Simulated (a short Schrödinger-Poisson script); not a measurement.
Structure: symmetric double-gate stack, ZrO2 on p-type Si(100), at 300 K.

| layer | material | thickness (nm) | Na (cm⁻³) |
|---|---|---|---|
| 1 | ZrO2 | 6.7 | - |
| 2 | Si | 2 | 3e16 |
| 3 | ZrO2 | 6.7 | - |

Constants are typed, rounded textbook-type inputs, not results; the design itself was drawn at random and stands for no fabricated device. ZrO2: permittivity 25, conduction-band edge (eV) 1.45, gap (eV) 5.7, electron mass (mₑ) 0.3. Si: permittivity 11.7, conduction-band edge (eV) 0, gap (eV) 1.124, Nv at 300 K (cm⁻³) 3.1e19.

Channel valleys (confinement mass, in-plane density-of-states mass, number): Δ2 0.916, 0.19, 2; Δ4 0.19, 0.417, 4. At the gates, both at one voltage, the conduction-band edge of layer 1 lies 2.03 eV − eVg above the Fermi level of the channel. Gaps are held at their typed values at every temperature. Mesh 0.03 nm at interfaces.

From a short Schrödinger-Poisson script (our own, NumPy): 1D Poisson equation in equilibrium, electrons quantum, Hartree (BenDaniel-Duke, 12 states a valley, the channel's in-plane mass for all, wave functions ending at the dielectric), parabolic valleys, classical holes, full ionisation, no traps, pinning or gate leakage.

Question: List the lowest subbands of each valley and their electrons at Vg = 1.3 V.

Answer: 
```csv
valley,subband,energy from the Fermi level (meV),electrons (cm⁻²),share (%)
Δ2,0,-110.7,1.76e13,100.0
Δ2,1,180.0,3.88e9,0.0
Δ2,2,690.2,< 1e6,0.0
Δ4,0,281.7,3.34e8,0.0
```

All electrons: 1.76e13 cm⁻².
